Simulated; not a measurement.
# What tensor shear ε_yz = +3.83 % does to SnO2

Start from SnO₂ in the rutile structure (space group P4_2/mnm, No. 136; a = 4.828 Å, c = 3.238 Å). Axes: x, y, z lie along a, b, c of the conventional cell.

Modification: tensor shear ε_yz = +3.83 % (engineering shear γ = 0.0766), atoms relaxed at fixed cell.

Method: PBE (plane waves to 420 eV, PAW, scalar-relativistic without spin-orbit coupling), earlier PAW set. k-mesh 7×7×10 (Γ-centred); smearing 0.05 eV (Fermi–Dirac).

Volume per atom: 12.56 Å³ (base 12.58 Å³)
Space group: P2_1/c (No. 14) (base P4_2/mnm (No. 136))
Shortest interatomic distance: 2.058 Å (base 2.089 Å)
Energy relative to the base (free energy F): +19 meV/atom
Band gap: 0.67 eV (base 0.68 eV)
Gap character: direct at Γ (base direct at Γ)
Valence-band top at Γ (three highest levels, from the VBM): 0.00, -0.71, -0.75 eV (base 0.00, -0.73, -0.73 eV)
Largest internal atomic displacement: 0.040 Å
Stress (xx, yy, zz, yz, xz, xy; compression positive): (0.62, 0.48, 0.15, -6.37, 0.00, 0.00) GPa

Cost of the whole job for the changed cell (relaxation, final SCF and bands): about 100 core-seconds (a rough figure).

The cells carry an imposed strain or load. Whether these cells are dynamically stable was not tested. Labels are those of the standard path for the cell's own space group.

The program is an electronic-structure code.
